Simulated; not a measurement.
Start from MgTe in the wurtzite structure (space group P6_3mc, No. 186; a = 4.608 Å, c = 7.501 Å).

Perturbation: every lattice vector is stretched by 1.34 %, atoms relaxed at fixed cell.

Levels (PAW): PBE (420 eV, without spin-orbit coupling); r2SCAN (500 eV, no spin-orbit coupling); HSE06 (420 eV, scalar-relativistic without spin-orbit coupling); PBE+SOC (420 eV, noncollinear with spin-orbit coupling).

One geometry, relaxed with PBE, under each level:

Notes on the quantities. electron mass: principal values.

The valence-band top lists the three highest levels at Γ (Kramers pairs under SOC), from the VBM.

```csv
level,band gap,lowest conduction level above the VBM at special points,valence-band top at Γ,electron mass,pressure
PBE,2.20 eV,Γ 2.20 eV; L 3.19 eV; M 3.19 eV; A 3.26 eV,"0.00, -0.01, -0.01 eV",–,-1.25 GPa
r2SCAN,?,?,–,–,?
HSE06,3.03 eV,Γ 3.03 eV; L 3.96 eV; M 3.94 eV,–,–,–
PBE+SOC,1.94 eV,Γ 1.94 eV; L 2.93 eV; M 2.93 eV; A 3.00 eV,"0.00, 0.00, -0.47 eV","0.15, 0.17, 0.17 mₑ",-1.22 GPa
```

Task: Give the withheld r2SCAN results.

Result: 
- r2SCAN, band gap: 2.87 eV
- r2SCAN, lowest conduction level above the VBM at special points: Γ 2.87 eV; L 3.67 eV; M 3.64 eV; A 3.88 eV
- r2SCAN, pressure: -1.98 GPa

Higher levels are single points at the geometry relaxed with the first level. HSE06 was sampled on its mesh, a few special points and the semilocal edge points, so its gap is an upper bound. The spin-orbit shifts are approximate. With Te present, leaving out spin-orbit coupling can shift gaps and masses markedly. Effective masses come from finite differences of ±0.01 Å⁻¹. Relaxations keep the symmetry of their start, so a distortion to a lower symmetry or another phase is not found.
